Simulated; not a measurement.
Starting geometry of a relaxation of a model of amorphous Si$_{24}$O$_{47}$F$_{2}$, as a machine-learned potential (CHGNet) left it. It is a model cell: composition and starting density were chosen by hand, and all elements were melted together.

```yaml
crystal:
  lattice:
    - [10.60368, 0.00000, 0.00000]
    - [0.00000, 10.60368, 0.00000]
    - [0.00000, 0.00000, 10.60368]
  atoms:
    - { symbol: Si, position: [0.45633, 0.81441, 0.71054] }
    - { symbol: Si, position: [0.34005, 0.24742, 0.17992] }
    - { symbol: Si, position: [0.13619, 0.48062, 0.84269] }
    - { symbol: Si, position: [0.67952, 0.75683, 0.89387] }
    - { symbol: Si, position: [0.22337, 0.74715, 0.33796] }
    - { symbol: Si, position: [0.81772, 0.51410, 0.46673] }
    - { symbol: Si, position: [0.92230, 0.04102, 0.40591] }
    - { symbol: Si, position: [0.84035, 0.09787, 0.13700] }
    - { symbol: Si, position: [0.22378, 0.74937, 0.90564] }
    - { symbol: Si, position: [0.54403, 0.56065, 0.56136] }
    - { symbol: Si, position: [0.29858, 0.26991, 0.87888] }
    - { symbol: Si, position: [0.02724, 0.17622, 0.77173] }
    - { symbol: Si, position: [0.94539, 0.84426, 0.02559] }
    - { symbol: Si, position: [0.93141, 0.75743, 0.32194] }
    - { symbol: Si, position: [0.18788, 0.16764, 0.41371] }
    - { symbol: Si, position: [0.05739, 0.37027, 0.57686] }
    - { symbol: Si, position: [0.57181, 0.08991, 0.27036] }
    - { symbol: Si, position: [0.90124, 0.33625, 0.97061] }
    - { symbol: Si, position: [0.39489, 0.96144, 0.46490] }
    - { symbol: Si, position: [0.66200, 0.48272, 0.90692] }
    - { symbol: Si, position: [0.71195, 0.23343, 0.47934] }
    - { symbol: Si, position: [0.54044, 0.31407, 0.71231] }
    - { symbol: Si, position: [0.40312, 0.52897, 0.29665] }
    - { symbol: Si, position: [0.47518, 0.64582, 0.04564] }
    - { symbol: O, position: [0.48020, 0.68537, 0.62649] }
    - { symbol: O, position: [0.27262, 0.42154, 0.88022] }
    - { symbol: O, position: [0.47214, 0.62083, 0.19562] }
    - { symbol: O, position: [0.09532, 0.82652, 0.96907] }
    - { symbol: O, position: [0.32082, 0.81259, 0.79470] }
    - { symbol: O, position: [0.53092, 0.51304, 0.98428] }
    - { symbol: O, position: [0.86737, 0.24270, 0.08927] }
    - { symbol: O, position: [0.63897, 0.35865, 0.82083] }
    - { symbol: O, position: [0.69108, 0.05939, 0.17263] }
    - { symbol: O, position: [0.12108, 0.44401, 0.69440] }
    - { symbol: O, position: [0.37463, 0.38985, 0.23404] }
    - { symbol: O, position: [0.88677, 0.88899, 0.39501] }
    - { symbol: O, position: [0.15832, 0.30977, 0.47445] }
    - { symbol: O, position: [0.50993, 0.97575, 0.35888] }
    - { symbol: O, position: [0.27317, 0.60208, 0.33742] }
    - { symbol: O, position: [0.82534, 0.79882, 0.93221] }
    - { symbol: O, position: [0.31001, 0.23722, 0.02879] }
    - { symbol: O, position: [0.31212, 0.09317, 0.47107] }
    - { symbol: O, position: [0.58722, 0.75006, 0.01922] }
    - { symbol: O, position: [0.95608, 0.47492, 0.52584] }
    - { symbol: O, position: [0.44568, 0.93034, 0.60799] }
    - { symbol: O, position: [0.33322, 0.69114, 0.00144] }
    - { symbol: O, position: [0.17222, 0.19675, 0.82293] }
    - { symbol: O, position: [0.02919, 0.42443, 0.94280] }
    - { symbol: O, position: [0.62719, 0.23531, 0.61030] }
    - { symbol: O, position: [0.76640, 0.37099, 0.43062] }
    - { symbol: O, position: [0.78904, 0.44109, 0.98325] }
    - { symbol: O, position: [0.30398, 0.84219, 0.42665] }
    - { symbol: O, position: [0.22015, 0.19518, 0.26398] }
    - { symbol: O, position: [0.49484, 0.52886, 0.41909] }
    - { symbol: O, position: [0.69533, 0.61451, 0.83333] }
    - { symbol: O, position: [0.99701, 0.24201, 0.63709] }
    - { symbol: O, position: [0.81735, 0.11869, 0.49102] }
    - { symbol: O, position: [0.91816, 0.10007, 0.26669] }
    - { symbol: O, position: [0.91403, 0.23013, 0.85932] }
    - { symbol: O, position: [0.84955, 0.62987, 0.36464] }
    - { symbol: O, position: [0.07554, 0.73827, 0.37258] }
    - { symbol: O, position: [0.06966, 0.07108, 0.44414] }
    - { symbol: O, position: [0.49066, 0.44215, 0.64442] }
    - { symbol: O, position: [0.42107, 0.24266, 0.78510] }
    - { symbol: O, position: [0.45836, 0.15079, 0.18912] }
    - { symbol: O, position: [0.58850, 0.83656, 0.79340] }
    - { symbol: O, position: [0.61638, 0.19906, 0.36636] }
    - { symbol: O, position: [0.70049, 0.56955, 0.55450] }
    - { symbol: O, position: [0.93093, 0.77457, 0.16618] }
    - { symbol: O, position: [0.90951, 0.99428, 0.04534] }
    - { symbol: O, position: [0.14607, 0.63209, 0.84392] }
    - { symbol: F, position: [0.01001, 0.02684, 0.75805] }
    - { symbol: F, position: [0.23416, 0.81015, 0.20008] }
```

The numbers are results of PBE, scalar-relativistic without spin-orbit coupling (plane waves to 420 eV, PAW), not measurements. Sampling: the zone centre alone; Fermi-Dirac width 0.02 eV; no spin polarisation. The cell is held.

Bonds are counted up to Si-Si 2.60 Å, Si-O 1.92 Å, Si-F 2.02 Å, O-O 1.58 Å, O-F 1.48 Å, F-F 1.37 Å. Two cations that share two anions don't count as bonded, nor two that share one unless they lie closer than Si-Si 2.38 Å.

Task: What does the relaxation do?

Result: The energy falls by 1 meV/atom in 6 steps, and the largest force component goes from 0.49 to 0.029 eV/Å. Self-consistency was reached. Stress components of up to 7.0 GPa stay. Mean coordination at one set of cut-offs (metal atoms count anions alone where O, N, F or Cl are present): Si 4.00 to 4.00, O 2.00 to 2.00, F 1.00 to 1.00.

Task: Which 6 atoms move most, and how (Å, apart from the cell's own change and a common shift)?

Result: 
| atom | dx | dy | dz |
|---|---|---|---|
| O50 | 0.01 | -0.03 | 0.06 |
| O49 | 0.00 | -0.04 | 0.04 |
| Si21 | 0.00 | -0.03 | 0.04 |
| O58 | 0.01 | 0.04 | 0.02 |
| O65 | 0.03 | 0.04 | -0.02 |
| O45 | 0.03 | -0.01 | -0.03 |
